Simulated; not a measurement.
CdTe in the zinc blende type, held in plane at the (001) lattices named and relaxed along the normal at PBE; compressive side. Left out are strains over 5 %, unequal in-plane strains and gaps under 0.1 eV.

Levels used, each named beside its values: PBE (plane waves to 420 eV, PAW); HSE06 (plane waves to 420 eV, PAW). Geometries and values that name no level are of the first. Scalar-relativistic, without spin–orbit coupling; with elements this heavy it can move edges by tenths of an eV. HSE06 ran on meshes of its own (5×5×3, 4×4×3); its edges and gaps are taken over the mesh and over extra points off it, mostly where PBE has its edges.

```tsv
in-plane lattice of	in-plane strain (%)	HSE06 gap (eV)
CdSe +2 %	-4.490	1.37
MgTe -2 %	-3.590	1.39
CdTe -3 %	-2.990	1.40
InSb -3 %	-2.640	1.40
MgTe -1 %	-2.610	1.41
CdTe -2 %	-1.990	1.42
InSb -2 %	-1.640	1.42
MgTe	-1.630	1.42
CdTe -1 %	-0.9900	1.43
InSb -1 %	-0.6400	1.43
```

**Question.** Does y = a + b x describe these rows, with x the second column and y the third?

**Answer.** Yes, to within about the rounding of the gaps. b is positive: the gap shrinks steadily as the in-plane compression grows, though only by 0.06 eV over these rows. At two decimals, they can't tell a straight line from a slightly curved one.
